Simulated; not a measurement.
**What uniaxial strain ε_zz = +2.50 % does to SiC**

Consider SiC in the zinc blende structure (space group F-43m, No. 216; a = 4.3798 Å). Axes: x, y, z lie along the cube axes.

Perturbation: the cell is stretched by 2.50 % along z with no lateral relaxation; the atoms relax in the strained cell.

Level of theory: PBE/PAW, spin-orbit coupling left out. Γ-centred 13×13×13 mesh, Fermi–Dirac width 0.05 eV.

- Volume per atom: 10.76 Å³ (base 10.50 Å³)
- Space group: I-4m2 (No. 119) (base F-43m (No. 216))
- Shortest interatomic distance: 191.2 pm (base 189.6 pm)
- Energy relative to the base (free energy F): +7.8 meV/atom
- Band gap: 1.27 eV (base 1.37 eV)
- Gap character: indirect, Γ → X
- Electron mass: 0.70 mₑ along k, 0.24 mₑ across (at X) (base 0.68 mₑ along k, 0.23 mₑ across (at X))
- Valence-band top at Γ (three highest levels, from the VBM): 0.00, 0.00, -0.17 eV (base 0.00, 0.00, 0.00 eV)
- Valley order (the lowest conduction-band minima on the path, energy above the VBM, named in the base's zone): X along [010] 1.27 eV; X along [001] 1.48 eV (base X along ⟨100⟩ 1.37 eV)
- Stress (xx, yy, zz, yz, xz, xy; compression positive): (-2.84, -2.84, -9.44, 0.00, 0.00, 0.00) GPa

Cost of the whole job for the changed cell (relaxation, final SCF and bands): around 13 core-seconds (rough).

Masses are band curvatures over ±0.01 Å⁻¹ around the edge. Along k means along the line from Γ to the band edge. Stability against distortions was not tested. Labels are those of the standard path for the cell's own space group.
